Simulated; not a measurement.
System: Ga vacancy in beta Ga2O3 with all lengths changed by +1 % (charge state -3). The step: a nearby Ga atom hops onto the vacant site; the atom moves 2.94 Å along (0.00, 0.94, 0.00) of the unit cell; the moving atom starts with neighbours O at 1.88, 2 O at 2.00, O at 2.04, O at 2.12, O at 2.22 Å and ends with O at 1.88, 2 O at 2.00, O at 2.04, O at 2.12, O at 2.22 Å. DFT values are from the program (plane-wave PAW, 420 eV unless said) in a cell of 120 host sites, spin-restricted, static, with no finite-size correction. The charge state is imposed; whether it is stable for some Fermi level was not computed. Forms of the defect that were not tried may lie lower. For the PBE band: the saddle point's order was not checked.

| Level | Forward barrier (eV) | Cost of the band or of the saddle's single point |
|---|---|---|
| CHGNet universal potential (has no charge state), its own band | 0.91 | - |
| PBE, the Γ point alone, band relaxed | 1.34 | around 100 core-minutes (rough) |
| PBE, a 2×2×2 k-point mesh shifted by half a step, same geometries | 1.33 | around 27 core-minutes (rough) |

The program is a code for electronic structure.
